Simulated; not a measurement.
**PtS2: energy against strain**

PtS2 (1T layered, P-3m1, 16.029 Å³/atom at rest, c along z) under an equal strain ε in the (0001) plane with the normal axis free, as in a coherent film. PBEsol-D3(BJ) in a plane-wave DFT program (PAW, default set), 420 eV, 19×19×13 Γ-centred mesh, Fermi-Dirac smearing 0.10 eV; ions are relaxed within the symmetry of each cell. At this level the layers are pulled much too close together (c = 4.38 Å at rest, far shorter than in real PtS2, which is a layered semiconductor), so the energies and the stiffness below belong to this collapsed, gapless cell.

Here s stands for strain and y for E less E0.

```csv
strain (%),E less E0 (meV/atom)
-3.00,?
-1.50,6.65
-1.00,2.94
-0.50,0.73
0.00,0.00
0.50,0.71
1.00,2.85
1.50,6.38
```

Question: Fit y against s with a parabola, and predict the withheld value at s = -3.00.

Answer: Least squares gives y = -0.002 - 0.0721·s + 2.8967·s². Residuals (row less fit): 0.026, -0.027, -0.028, 0.002, 0.024, 0.027, -0.027; standard error 0.033 (degrees of freedom: 4). Twice the quadratic coefficient over the volume, 2 × 2.8967 meV × 10⁴ × 0.1602 / 16.029 Å³, is twice the biaxial elastic modulus of this plane = 579 ± 3 GPa. At the withheld row, y = -0.002 - 0.0721 × (-3.0) + 2.8967 × (-3.0)² = 26.285 meV/atom. The calculation gives 26.94 meV/atom, 0.655 meV/atom above the prediction (2.4 % of the range of y in the table). The row lies outside the fitted rows, so this is an extrapolation. From the scatter of the fitted rows alone, a prediction at this place has a standard error of 0.125 meV/atom, so the miss is 5.2 times that.

One order more, fitted to all 13 runs of the series, follows each within 0.02, so the miss is the next term of a smooth law. This level leaves no gap over 0.05 eV at strain -3.00, -1.50, -1.00, -0.50, 0.00, 0.50, 1.00, 1.50, where the mesh may be coarse. Rows are the converged runs of the series near zero and its far end; series whose fitted rows scatter by over a few per cent of the range, as at a crossing or softening among them, aren't shown in this form. Most that stay on the fit to the last digits aren't either.
